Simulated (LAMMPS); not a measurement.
Impacts of Si atoms on a fresh (001) slab of Si (diamond structure) at 300 K, 45° from the normal (azimuth 22°), up to 40 at each energy; slab depth and time followed grow with the energy.

All values are model results, not measurements: classical MD, pair style tersoff/zbl, file SiC.tersoff.zbl (LAMMPS).

```csv
energy (eV),mean depth of stopped ions (Å)
50,1.75
100,4.18
200,9.97
300,14.6
750,25.0
```

### Question
Fit a power law, ln y = a + b ln x, to these rows (x is the first column, y the second) and predict the run at x = 500.

### Answer
Least squares gives a = -3.1940 and b = 1.001. At x = 500 the fit predicts 20.6 Å. The run itself gave 19 ± 2 Å, so the fit is 6.2 % high, within the run's error.

Caution: depths under zero lie above the old surface, the extra atoms can include the ion, and sites are counted after a short relaxation.

Caution: no electronic stopping, which lengthens ranges.

Caution: the (001) face starts bulk-cut, without dimer rows.

Caution (4 of the 6 runs): some ions came near the held bottom, so the tail is cut.
